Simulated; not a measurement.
```
CELL_PARAMETERS angstrom
     25.00000     0.00000     0.00000
      0.00000    25.50000     0.00000
      0.00000     0.00000     2.73227
ATOMIC_POSITIONS crystal
  Nb 0.23279 0.40537 0.31784
  Nb 0.23279 0.59463 0.31784
  Nb 0.28281 0.32044 0.68218
  Nb 0.27843 0.50000 0.68518
  Nb 0.28281 0.67956 0.68218
  Nb 0.33651 0.40746 0.00001
  Nb 0.33651 0.59254 0.00001
  Nb 0.38922 0.31188 0.31484
  Nb 0.39005 0.50000 0.31677
  Nb 0.38922 0.68812 0.31484
  Nb 0.44998 0.22582 0.68218
  Nb 0.44503 0.40665 0.68326
  Nb 0.44503 0.59335 0.68326
  Nb 0.44998 0.77418 0.68218
  Nb 0.50000 0.31493 0.00000
  Nb 0.50000 0.50000 0.00000
  Nb 0.50000 0.68507 0.00000
  Nb 0.55002 0.22582 0.31782
  Nb 0.55497 0.40665 0.31674
  Nb 0.55497 0.59335 0.31674
  Nb 0.55002 0.77418 0.31782
  Nb 0.61078 0.31188 0.68516
  Nb 0.60995 0.50000 0.68323
  Nb 0.61078 0.68812 0.68516
  Nb 0.66349 0.40746 0.99999
  Nb 0.66349 0.59254 0.99999
  Nb 0.71719 0.32044 0.31782
  Nb 0.72157 0.50000 0.31482
  Nb 0.71719 0.67956 0.31782
  Nb 0.76721 0.40537 0.68216
  Nb 0.76721 0.59463 0.68216
```

These are PBE (plane waves to 420 eV, PAW) values and carry that method's errors. Mesh 1×1×22. No spin polarisation, so a magnetic state wasn't tested. Isolated but for its images some 11 Å away. A model structure. It keeps the symmetry and period of its start, so it need not be a minimum against all distortions. Values not marked SOC lack spin–orbit coupling. Buckling under compression is shut out by symmetry and the short period.

Task: Say what this body is, and give its properties.

Result: Bare Nb wire along [111], 31 atoms a period. An idealised model, cut from the bulk lattice.
```
Property                                                                                                               Value
--------------------------------------------------------------------  ------------------------------------------------------
largest distance between nuclei across the axis                                                                      14.21 Å
energy over the bulk Nb                                                                                        +678 meV/atom
PBE gap                                                                                                 none (under 0.01 eV)
crossings of the Fermi level between Γ and the zone edge (49 points)  20, each for both spins (ideal conductance 20 × 2e²/h)
work function (PBE)                                                                                                  3.73 eV
axial stiffness dF/dε                                                                                                 250 nN
```
